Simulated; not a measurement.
Input and output of a zone-centre phonon calculation for BaSrI4 (R-3m, 6 atoms in the cell).

Computed with LDA (PW92), PAW files made with PBE (plane waves).

```xyz
6
Lattice="2.9350 1.6945 9.3638 -2.9350 1.6945 9.3638 0.0000 -3.3891 9.3638" Properties=species:S:1:pos:R:3 pbc="T T T"
Ba     0.0000     0.0000     0.0000
Sr     0.0000     0.0000    14.0457
I      0.0000     0.0000    17.4954
I      0.0000     0.0000    10.5960
I      0.0000     0.0000    24.4650
I      0.0000     0.0000     3.6264
```

Reference input (self-consistent single point, DFT, PBEsol, plane waves, PAW files made with PBE): basis.ecutwfc = 420 eV; kpoints.mp_grid.grid = 3 3 3; hamiltonian.xc = pbesol; hamiltonian.pseudopotentials = {kind: paw} (the program's default PAW files); scf.occupations.method = fixed. This run's input differs from it in these lines:

Input:
```diff
@@ -18,3 +18,3 @@
 hamiltonian:
-  xc: pbesol
+  xc: lda
   pseudopotentials: { paw: { folder: ./paw }, kind: paw }
@@ -22,6 +22,6 @@
   occupations: { method: fixed }
-output:
-  forces: true
-  eigenvalues: true
-  stress: true
+phonons:
+  method: dfpt
+  dielectric: true
+  rigid_motions: translations
```

Output (repeated stretches shortened):

```
SCF iter   1: F=—  HF=-38661.566470 eV  |F-HF|=—  |Δ(HF+E_count)|=         —  Δρ=3.57e-2  dr2=1.03e1  ethr=3.10e-3  ⟨swp⟩=7.8  Hψ=2104  notcnv=0  defer=69
all-band conjugate gradients solve this SCF's bands
preconditioner: auto → Resta (q_TF=auto, 2.250 Å⁻¹)
SCF iter   2: F=—  HF=-38658.532186 eV  |F-HF|=—  |Δ(HF+E_count)|=    3.03e0  Δρ=1.30e-2  dr2=1.43e0  ethr=3.10e-3  ⟨swp⟩=4.7  Hψ=1161  notcnv=0  defer=62
   [... lines left out ...]
SCF iter   9: F=—  HF=-38658.012555 eV  |F-HF|=—  |Δ(HF+E_count)|=   1.15e-4  Δρ=3.12e-6  dr2=3.22e-8  ethr=6.69e-10  ⟨swp⟩=2.0  Hψ=970  notcnv=0  defer=68
SCF iter  10: F=—  HF=-38658.012555 eV  |F-HF|=—  |Δ(HF+E_count)|=   6.86e-8  Δρ=7.30e-7  dr2=1.94e-9  ethr=3.66e-11  ⟨swp⟩=2.1  Hψ=944  notcnv=0  defer=68
SCF iter  11: F=—  HF=-38658.012555 eV  |F-HF|=—  |Δ(HF+E_count)|=   2.10e-9  Δρ=2.11e-7  dr2=1.63e-10  ethr=2.20e-12  ⟨swp⟩=2.5  Hψ=948  notcnv=0  defer=68
SCF iter  12: F=-38658.012555 eV  HF=-38658.012555 eV  |F-HF|=7.28e-12  |Δ(HF+E_count)|=  2.18e-10  Δρ=4.43e-8  dr2=6.73e-12  ethr=1.00e-12  ⟨swp⟩=24.7  Hψ=4636  notcnv=0
SCF 1 converged in 12 iterations: F = -38658.012555 eV  dr2 = 6.73e-12
DFPT response loops at q = (0, 0, 0) (fractional): preconditioner auto → Resta (q_TF=auto, 2.250 Å⁻¹)  ε∞=4.2 (no band partly filled) …
DFPT response loops at Γ: preconditioner auto → Resta (q_TF=auto, 2.250 Å⁻¹)  ε∞=4.2 (no band partly filled) …
── the response to a field inside a basis, on 4×4×4 k-points: an SCF that follows is theirs, and a resumed run solves both again ──
Crystal: 6 atoms, lattice volume = 279.423 Å³
   [... lines left out ...]
WARN: field response: ε∞ stands inside a basis, on 4×4×4 points …
Free energy (F): -38658.012555 eV
Fermi energy:    3.971712 eV
   [... lines left out ...]
         36.65      1             0.0654
         36.96      1             0.0020
         51.73      1             2.2569
   [... 10 lines left out ...]
  optical modes at Γ + LO–TO along q̂ = [0.0000, 0.0000, 1.0000]:
      ω (cm⁻¹)  modes    IR ((D/Å)²/amu)
         36.65      2             0.1308
         51.73      2             4.5138
         56.32      1             0.0106
   [... 7 lines left out ...]
```

The ground state converged in 12 iterations; with the second self-consistent solve, on the 4×4×4 k-points of the field response, the run took 17 in all.

Summary of the result:
Free energy E − TS (on the zero of these files): -38658.0126 eV
Top of the valence band (on the code's own zero): 3.97 eV
Gap on the k-point mesh: 3.42 eV
Zone-centre frequencies (cm⁻¹; negative means imaginary): 0, 0, 0, 37, 37, 52, 52, 55, 60, 60, 66, 66, 67, 67, 68, 69, 69, 83
ε∞ at this k-point mesh, which may be far from converged in small-gap cells (xx, yy, zz): 3.89, 3.89, 3.86
Born charges at this mesh (mean of the diagonal, e): Ba 2.71, Sr 2.66, I -1.34, I -1.34, I -1.34, I -1.34

The starting cell comes from a database of computed structures (which also holds hypothetical and non-ambient phases and stackings), without a prior relaxation at this level. Spin-orbit coupling is off. The frequencies listed for the zone centre hold no LO-TO term.

Cost on one core of a shared machine: roughly 6 min.
